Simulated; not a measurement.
Base system: an 8-atom supercell of ZrN in the rock salt structure (space group Fm-3m, No. 225) at its relaxed geometry.

```
ZrN
1.0
   -4.59522     0.00000     0.00000
    0.00000     0.00000     4.59522
    0.00000     4.59522     0.00000
N Zr
4 4
Cartesian
  0.00000   0.00000   0.00000
 -2.29761   2.29761   0.00000
 -2.29761   0.00000   2.29761
  0.00000   2.29761   2.29761
 -2.29761   2.29761   2.29761
  0.00000   0.00000   2.29761
  0.00000   2.29761   0.00000
 -2.29761   0.00000   0.00000
```

Calculations: PBE/PAW, scalar-relativistic without spin-orbit coupling, earlier PAW set.

One neutral defect a cell, atoms relaxed at fixed cell.

One change was made to it. Results:

```tsv
quantity	base	after
largest displacement of a host atom from its site in the perfect cell	–	0.20 Å
pressure	0.0 GPa	18.8 GPa
```

Task: What was done to the base?
(A) H interstitial (started 1.99 Å from the nearest host atom)
(B) N vacancy
(C) Li interstitial (started 1.80 Å from the nearest host atom)

Result: C, Li interstitial (started 1.80 Å from the nearest host atom). For comparison, the pressure in the other runs: H interstitial (started 1.99 Å from the nearest host atom) gives 7.1 GPa; N vacancy gives -0.3 GPa.

The cell is small, so the values are those of an ordered compound at a high defect concentration; dilute-limit values will differ. All final runs are without spin polarisation. An odd electron count without spin: LiZr4N4, Zr4HN4 and Zr4N3.
